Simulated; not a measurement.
Output of an unnamed-code run (abridged):

```
WARN the atoms were moved onto the symmetric positions of the space group found under crystal.symmetry.tolerance 1.0e-5 (fractional …
Pseudopotentials: kind: paw
Pseudopotential: Bi, paw, valence charge 15
Pseudopotential: Pt, paw, valence charge 18
Crystal: 4 atoms, lattice volume = 92.957 Å³
Basis set: ecut = 420 eV, 1825 PW (Γ)
Bands: 40, of which v1, the nominal top of the filled ones, is band 33 counted from 1 (32 counted from 0)
Symmetry: 24 space group operations
Space group: P63/mmc (ITA 194), of the structure as read, at distance tolerance 4.5e-5 Å
k-points: 24 of 245
PAW frozen core: Bi, regenerated for the run's functional, and the local potential with it
PAW frozen core: Pt, regenerated for the run's functional, and the local potential with it
Initial density: superposition of atomic densities (chi_scale 0.1, normalization cell, long waves kept (reshape's long-wave potential 0.00 eV rms))
Initial wavefunctions: pseudopotential atomic-orbital guess
Eigensolver: davidson
Functional: x = slater, c = lda
SCF iter   1: F=—  HF=-48670.436887 eV  |F-HF|=—  |Δ(HF+E_count)|=         —  Δρ=6.95e-2  dr2=5.62e0  ethr=3.10e-3  ⟨swp⟩=6.3  Hψ=3700  notcnv=0  defer=3
all-band conjugate gradients solve this SCF's bands
preconditioner: auto → Kerker (q_TF=auto, 2.577 Å⁻¹)
SCF iter   2: F=—  HF=-48669.458246 eV  |F-HF|=—  |Δ(HF+E_count)|=   9.79e-1  Δρ=3.13e-2  dr2=1.13e0  ethr=3.10e-3  ⟨swp⟩=2.0  Hψ=1536  notcnv=0  defer=10
SCF iter   3: F=—  HF=-48669.240675 eV  |F-HF|=—  |Δ(HF+E_count)|=   2.18e-1  Δρ=4.70e-3  dr2=1.31e-2  ethr=1.71e-3  ⟨swp⟩=2.0  Hψ=1388  notcnv=0  defer=10
SCF iter   4: F=—  HF=-48669.240865 eV  |F-HF|=—  |Δ(HF+E_count)|=   1.90e-4  Δρ=7.55e-4  dr2=8.18e-4  ethr=1.99e-5  ⟨swp⟩=2.8  Hψ=1916  notcnv=0  defer=10
SCF iter   5: F=—  HF=-48669.240831 eV  |F-HF|=—  |Δ(HF+E_count)|=   3.40e-5  Δρ=2.98e-4  dr2=1.79e-4  ethr=1.24e-6  ⟨swp⟩=1.0  Hψ=948  notcnv=0  defer=10
SCF iter   6: F=—  HF=-48669.240815 eV  |F-HF|=—  |Δ(HF+E_count)|=   1.59e-5  Δρ=8.46e-5  dr2=1.01e-5  ethr=2.72e-7  ⟨swp⟩=2.3  Hψ=1368  notcnv=0  defer=10
SCF iter   7: F=—  HF=-48669.240817 eV  |F-HF|=—  |Δ(HF+E_count)|=   1.47e-6  Δρ=2.12e-5  dr2=3.82e-7  ethr=1.53e-8  ⟨swp⟩=2.5  Hψ=1554  notcnv=0  defer=10
SCF iter   8: F=-48669.240817 eV  HF=-48669.240817 eV  |F-HF|=3.07e-9  |Δ(HF+E_count)|=   7.44e-9  Δρ=4.51e-6  dr2=1.81e-8  ethr=1.52e-10  ⟨swp⟩=7.2  Hψ=4013  notcnv=0
SCF 1 converged in 8 iterations: F = -48669.240817 eV  dr2 = 1.81e-8
SCF converged after 8 iterations
Free energy (F): -48669.240817 eV
Harris-Foulkes:  -48669.240817 eV  (|F-HF|=3.07e-9)
Internal energy: -48669.175699 eV  (E = F + TS)
E sigma→0 (E₀):  -48669.208258 eV
Entropy (-TS):   -0.065117 eV (-16.279 meV/atom)
Fermi energy:    14.956337 eV
--- Per-component energies (eV) ---
  E_band       = -621.396676
  E_kinetic    = 1708.004506
  E_local      = -6550.791903  (includes V_loc(G=0)·N_el)
  E_nonlocal   = 1249.159297
  E_hartree    = 2512.471099
  E_xc         = -763.846194
  E_vxc        = -805.897772  (∫ρ·V_xc dr)
  E_paw        = -39120.889457  (= ΣΔE_a)
  E_vpaw       = -1246.820245  (= ΣTr[D̂ρ^β])
  E_aug_tail   = 0.002707  (compensation charges beyond the density's cutoff)
  E_ewald      = -7704.203929
  E_core_change = 0.918174  (= ΣΔE_core)
  E_smearing   = -0.065117  (= −TS)
  E_closure    = -0.000000  (closes the sum)
  Σ components = -48669.240817   (vs F -48669.240817, Δ=0.00e0)
--- Forces (eV/Å), atoms counted from 1 ---
  atom   1  Bi    -0.00000000    -0.00000000     0.00000000
   [... zero for the other atoms too ...]
  max |Σ_I F_I| component: 2.31e-18 eV/Å
--- Stress (GPa, compression-positive) ---
       -5.608429       0.000000       0.000000
        0.000000      -5.608429       0.000000
        0.000000       0.000000      -6.151531
  P = ⅓ Tr σ = -5.7895 GPa (-57.895 kbar)
  The stress holds the Pulay correction. Without it, at fixed plane waves, as pw.x and ABINIT print it: P = -5.8136 GPa
--- Band table (eV; the first three rows and the last of 24) ---
  k-point 0: bands = ["-83.4173", "-83.4063", "-37.6613", "-37.4627", "-37.4627", "-37.4391", "-37.4391", "-37.4116", "-7.9121", "-7.9121", "-7.8749", "-7.8749", "-7.8712", "-7.8663", "-7.8663", "-7.8496", "-7.8322", "-7.8322", "1.8525", "4.7001", [...]
  k-point 1: bands = ["-83.4162", "-83.4073", "-37.6378", "-37.4605", "-37.4605", "-37.4413", "-37.4413", "-37.4358", "-7.9087", "-7.9087", "-7.8785", "-7.8785", "-7.8688", "-7.8630", "-7.8630", "-7.8513", "-7.8355", "-7.8355", "2.0326", "4.2326", [...]
  k-point 2: bands = ["-83.4135", "-83.4101", "-37.5759", "-37.4988", "-37.4546", "-37.4546", "-37.4473", "-37.4473", "-7.8995", "-7.8995", "-7.8879", "-7.8879", "-7.8630", "-7.8563", "-7.8545", "-7.8545", "-7.8441", "-7.8441", "2.5536", "3.3475", [...]
  k-point 23: bands = ["-83.4135", "-83.4101", "-37.5757", "-37.4987", "-37.4553", "-37.4551", "-37.4479", "-37.4477", "-7.8954", "-7.8896", "-7.8882", "-7.8701", "-7.8675", "-7.8616", "-7.8568", "-7.8537", "-7.8363", "-7.8358", "3.6903", "3.7912", [...]
```

The structure:

```
CELL_PARAMETERS angstrom
      4.39676     0.00000     0.00000
     -2.19838     3.80771     0.00000
      0.00000     0.00000     5.55247
ATOMIC_POSITIONS crystal
  Bi 0.33333 0.66667 0.25000
  Bi 0.66667 0.33333 0.75000
  Pt 0.00000 0.00000 0.50000
  Pt 0.00000 0.00000 0.00000
```

Task: Reconstruct the input of this run.

Result: Other spellings and defaults could give the same log, and not every line can be read from it. The input that was run (DFT, LDA (PW92), plane waves, PAW files made with PBE):

Unnamed-code input:
```yaml
crystal:
  lattice:
    - [4.396762, 0.000000, 0.000000]
    - [-2.198381, 3.807707, 0.000000]
    - [0.000000, 0.000000, 5.552473]
  atoms:
    - { symbol: Bi, position: [0.333333, 0.666667, 0.250000] }
    - { symbol: Bi, position: [0.666667, 0.333333, 0.750000] }
    - { symbol: Pt, position: [0.000000, 0.000000, 0.500000] }
    - { symbol: Pt, position: [0.000000, 0.000000, 0.000000] }
basis:
  ecutwfc: 420.0
kpoints:
  mp_grid:
    grid: [7, 7, 5]
hamiltonian:
  xc: lda
  pseudopotentials:
    paw: { folder: ./paw }
    kind: paw
scf:
  occupations:
    method: fermi_dirac
    width: 0.1
output:
  forces: true
  eigenvalues: true
  stress: true
```

The starting cell comes from a database of computed structures (which also holds hypothetical and non-ambient phases and stackings), without a prior relaxation at this level. Its lattice was rescaled by a random factor within 2.5 % of one. Spin-orbit coupling is off. Spin polarisation is off. With a pressure of about -6 GPa the cell is away from its equilibrium volume at this level. The unnamed code's pressure includes its estimate of the finite-basis (Pulay) stress.

The unnamed code is a first-principles code.
